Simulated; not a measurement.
Consider a 16-atom cell of (Ga,Zn)(N,O) started in the wurtzite structure, site fractions Ga 0.500, Zn 0.500, N 0.500, O 0.500, short-range order -0.33 in the first shell of the mixed sites (0 is random, a negative value favours unlike neighbours), space group Pc at the end. Its start:

```
CELL_PARAMETERS angstrom
      6.50663     0.00000     0.00145
      0.00000     5.65628     0.00000
      0.00118     0.00000     5.27253
ATOMIC_POSITIONS crystal
  Zn 0.99050 0.33505 0.99069
  Zn 0.50933 0.32392 0.00856
  Ga 0.23866 0.82911 0.00834
  Ga 0.76151 0.84031 0.98894
  Ga 0.26151 0.15969 0.48894
  Ga 0.73866 0.17089 0.50834
  Zn 0.49050 0.66495 0.49069
  Zn 0.00933 0.67608 0.50856
  O  0.99998 0.31572 0.39136
  N  0.50001 0.32915 0.38617
  N  0.24981 0.84677 0.36636
  O  0.75021 0.84884 0.36357
  O  0.25021 0.15116 0.86357
  N  0.74981 0.15323 0.86636
  O  0.49998 0.68428 0.89136
  N  0.00001 0.67085 0.88617
```

The mixing enthalpy is taken against the end members in the wurtzite type, relaxed in the same cell and mesh.

These are PBE (plane waves to 420 eV, PAW) values and carry that method's errors. Spin–orbit coupling is left out; PBE gaps are too small against experiment. Its k-point mesh 3×4×4, Fermi–Dirac width 0.01 eV.

```csv
end member,weight,volume per atom (Å³),PBE gap (eV)
GaN,0.500,11.76,1.71
ZnO,0.500,12.33,0.74
```

Predict the alloy's volume, bond lengths, mixing enthalpy and gap.


- volume per atom = 12.14 Å³
- O–Zn bonds = 2.115 Å on average, from 2.101 to 2.131 (8)
- N–Zn bonds = 1.979 Å on average, from 1.966 to 1.993 (8)
- Ga–O bonds = 1.967 Å on average, from 1.961 to 1.970 (8)
- Ga–N bonds = 1.912 Å on average, from 1.899 to 1.920 (8)
- mixing enthalpy per site of the first mixed sublattice = 80 meV
- departure of the mean lattice parameter from Vegard's line = +0.3 %
- PBE gap over the mesh and listed points off it = 0.98 eV
- gap bowing from this cell (PBE) = 1.0 eV
